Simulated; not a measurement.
Functionals compared on O on the 1x1 (0001) surface of hexagonal WC (cut with top plane W), one in a 2x2 cell, started at the site 'bridge W-W (span 2.9 Å)', in the program (plane waves, PAW). The structure was relaxed with PBE; the other rows are single points on it, each with its references at the same level. Cutoff 420 eV (500 eV for r2SCAN).

Host crystal: hexagonal WC, a metal or without a clear band gap (PBE).

Slab: 29 atoms, 8.4 Å thick at the start under the adsorbate (thin: gaps and levels are the slab's own); k 6x6x1, smearing 0.1 eV, dipole-corrected; 12 atoms held, the rest relaxed; symmetry of the start imposed; no spin, no spin-orbit, no U, no dispersion correction. At the end it is bonded to 3 W. In PBE it is, or lies within 0.03 eV of, the lowest of the starts that converged. These notes are the PBE run's. Adsorption energies are against ½ O2(g). A negative adsorption energy means that the adsorbate is more stable on the surface than in its reference.

| functional | adsorption energy (eV) | work function of the top face (eV) | change of the work function (eV) | rough cost of the single point |
|---|---|---|---|---|
| PBE | -4.55 | 5.04 | 0.14 | – |
| RPBE | [?] | [?] | [?] | roughly 3 core-minutes |
| r2SCAN | -4.80 | 5.16 | 0.09 | roughly 6 core-minutes |

Problem. Fill in the missing entries.

Solution. 
- RPBE, adsorption energy (eV): -4.25
- RPBE, work function of the top face (eV): 4.90
- RPBE, change of the work function (eV): 0.12

The program is an electronic-structure code.
